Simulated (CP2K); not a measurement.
## Worked example: self-consistent single point of N2 (Amm2, 4 atoms in the cell) in CP2K

Computed with PBEsol, GPW, DZVP-MOLOPT-SR-GTH basis, GTH-PBE potentials (GTH_POTENTIALS) (CP2K 2026.2).

Input:

```
&GLOBAL
  PROJECT calc
  RUN_TYPE ENERGY_FORCE
  PRINT_LEVEL LOW
&END GLOBAL
&FORCE_EVAL
  METHOD Quickstep
  STRESS_TENSOR ANALYTICAL
  &DFT
    BASIS_SET_FILE_NAME BASIS_MOLOPT
    POTENTIAL_FILE_NAME GTH_POTENTIALS
    &QS
      METHOD GPW
      EPS_DEFAULT 1E-10
    &END QS
    &MGRID
      CUTOFF 400
      REL_CUTOFF 50
      NGRIDS 5
    &END MGRID
    &SCF
      SCF_GUESS ATOMIC
      EPS_SCF 1E-7
      MAX_SCF 100
      ADDED_MOS 5
      &DIAGONALIZATION
        ALGORITHM STANDARD
      &END DIAGONALIZATION
      &MIXING
        METHOD BROYDEN_MIXING
        ALPHA 0.2
        NBUFFER 8
      &END MIXING
    &END SCF
    &KPOINTS
      SCHEME MONKHORST-PACK 5 5 4
      GAMMA_CENTERED T
    &END KPOINTS
    &XC
      &XC_FUNCTIONAL
        &PBE
          PARAMETRIZATION PBESOL
        &END PBE
      &END XC_FUNCTIONAL
    &END XC
    &PRINT
      &MO
        EIGENVALUES T
        OCCUPATION_NUMBERS T
        NDIGITS 8
        FILENAME mo
        &EACH
          QS_SCF 0
        &END EACH
        ADD_LAST NUMERIC
      &END MO
      &MULLIKEN OFF
      &END MULLIKEN
    &END PRINT
  &END DFT
  &SUBSYS
    &CELL
      ABC 4.10448000 4.10448000 5.37264000
      ALPHA_BETA_GAMMA 90.00000000 90.00000000 90.00000000
      PERIODIC XYZ
    &END CELL
    &COORD
      N        3.74695517     3.74695517     0.00000000
      N        0.39288083     0.39288083     0.00000000
      N        2.44512083     1.65935917     2.68632000
      N        1.65935917     2.44512083     2.68632000
    &END COORD
    &KIND N
      BASIS_SET DZVP-MOLOPT-SR-GTH-q5
      POTENTIAL GTH-PBE-q5
    &END KIND
  &END SUBSYS
  &PRINT
    &FORCES ON
    &END FORCES
    &STRESS_TENSOR ON
    &END STRESS_TENSOR
  &END PRINT
&END FORCE_EVAL
```

Log, with long lists cut:

```
 GLOBAL| Method name                                                        CP2K
 GLOBAL| Project name                                                       calc
 GLOBAL| Run type                                                   ENERGY_FORCE

 TOTAL NUMBERS AND MAXIMUM NUMBERS

  Total number of            - Atomic kinds:                                   1
                             - Atoms:                                          4
                             - Shell sets:                                     4
                             - Shells:                                        20
                             - Primitive Cartesian functions:                 20
                             - Cartesian basis functions:                     56
                             - Spherical basis functions:                     52

  Maximum angular momentum of- Orbital basis functions:                        2
                             - Local part of the GTH pseudopotential:          2
                             - Non-local part of the GTH pseudopotential:      0

 SCF PARAMETERS         Density guess:                                    ATOMIC
                        max_scf:                                             100
                        max_diis:                                              4
                        eps_scf:                                        1.00E-07
                        eps_diis:                                       1.00E-01
                        eps_eigval:                                     1.00E-05
                        level_shift [a.u.]:                             0.000000
                        added MOs                                         5    0
                        Mixing method:                            BROYDEN_MIXING
                                                charge density mixing in g-space
                        No outer SCF

 Extrapolation method: initial_guess

 Number of electrons:                                                         20
 Number of occupied orbitals:                                                 10
 Number of molecular orbitals:                                                15

 Number of orbital functions:                                                 52
 Number of independent orbital functions:                                     52

 SCF WAVEFUNCTION OPTIMIZATION

  Step     Update method      Time    Convergence         Total energy    Change
     1 NoMix/Diag. 0.20E+00      -     0.83784247       -39.1390895810 -3.91E+01
     2 Broy./Diag. 0.20E+00      -     0.04454331       -37.5890229508  1.55E+00
     3 Broy./Diag. 0.20E+00      -     0.12426559       -39.0693425330 -1.48E+00
     4 Broy./Diag. 0.20E+00      -     0.01046320       -39.8504980268 -7.81E-01
     5 Broy./Diag. 0.20E+00      -     0.00368423       -39.6710623882  1.79E-01
     6 Broy./Diag. 0.20E+00      -     0.00018049       -39.6370249037  3.40E-02
     7 Broy./Diag. 0.20E+00      -     0.00069249       -39.6340893424  2.94E-03
   [... 4 lines left out ...]
    12 Broy./Diag. 0.20E+00      -     0.00000218       -39.6353795487 -1.12E-05
    13 Broy./Diag. 0.20E+00      -     0.00000143       -39.6353726322  6.92E-06
    14 Broy./Diag. 0.20E+00      -     0.00000045       -39.6353692618  3.37E-06
    15 Broy./Diag. 0.20E+00      -     0.00000019       -39.6353683354  9.26E-07
    16 Broy./Diag. 0.20E+00      -     0.00000002       -39.6353684579 -1.23E-07

  *** SCF run converged in    16 steps ***

  Electronic density on regular grids:        -19.9999999999        0.0000000001
  Core density on regular grids:               19.9999999992       -0.0000000008
  Total charge density on r-space grids:       -0.0000000007
  Total charge density g-space grids:          -0.0000000007

  Overlap energy of the core charge distribution:               0.00000925738088
  Self energy of the core charge distribution:                -99.40247535898159
  Core Hamiltonian energy:                                     28.42696585295057
  Hartree energy:                                              41.02767087495756
  Exchange-correlation energy:                                 -9.68753908424533

  Total energy:                                               -39.63536845793791

 ENERGY| Total FORCE_EVAL ( QS ) energy [hartree]            -39.635368483317478

 FORCES| Atomic forces [hartree/bohr]
 FORCES|   Atom     x               y               z               |f|
 FORCES|      1 -1.44461862E-01 -1.44461862E-01  7.40654237E-11   2.04299925E-01
 FORCES|      2  1.43257369E-01  1.43257369E-01  9.70535251E-11   2.02596514E-01
 FORCES|      3  1.81004218E-02 -1.80612903E-02 -2.60152316E-12   2.55702068E-02
 FORCES|      4 -1.80612903E-02  1.81004218E-02  2.70896347E-11   2.55702068E-02
 FORCES| Sum    -1.16536142E-03 -1.16536142E-03  1.95607060E-10
 FORCES| Total atomic force                                       1.64806993E-03

 STRESS| Analytical stress tensor [bar]
 STRESS|                        x                   y                   z
 STRESS|      x        1.13368289044E+05   8.51777329313E+04   1.19784137846E-05
 STRESS|      y        8.51777329313E+04   1.13368289044E+05   2.93701984310E-05
 STRESS|      z        1.19784137846E-05   2.93701984310E-05   4.69301413053E+02
 STRESS| 1/3 Trace                                             7.57352931671E+04
```

The run converged in 16 iterations.

The starting cell comes from a database of computed structures (which also holds hypothetical and non-ambient phases and stackings), without a prior relaxation at this level. Its lattice was rescaled by up to half a per cent. One atom was moved a little off its site on purpose. Values carry the incompleteness of an atom-centred basis. The potentials were made for another functional than the one used. With a pressure of about 8 GPa the cell is away from its equilibrium volume at this level. Forces in this geometry exceed 1 eV/Å.
